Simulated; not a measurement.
Given:

End structure of the (111) surface of bcc Cs in its 1x1 cell, plane spacing 1.78 Å in the ideal cut:

```xyz
7
Lattice="8.6974 0.0000 0.0000 -4.3487 7.5322 0.0000 0.0000 0.0000 27.0000" Properties=species:S:1:pos:R:3 pbc="T T T"
Cs     0.0000     5.0215     8.2916
Cs     4.3487     2.5107    10.1658
Cs     0.0000     0.0000    11.4659
Cs     0.0000     5.0215    13.5000
Cs     4.3487     2.5107    15.5341
Cs     0.0000     0.0000    16.8342
Cs     0.0000     5.0215    18.7084
```

Model: 7-atom slab, 10.4 Å thick as relaxed (thin: gaps and levels are the slab's own), 5x5x1 mesh, Fermi-Dirac 0.1 eV, dipole correction, single point; on the structure that PBE left under its start's symmetry; no spin, no spin-orbit, no U.

Estimate the work function of the top face that r2SCAN, at the PBE geometry run with an electronic-structure code returns for this input.

1.94 eV

Estimate the surface energy (mean of both faces) that r2SCAN, at the PBE geometry returns for this input.

0.09 J/m²
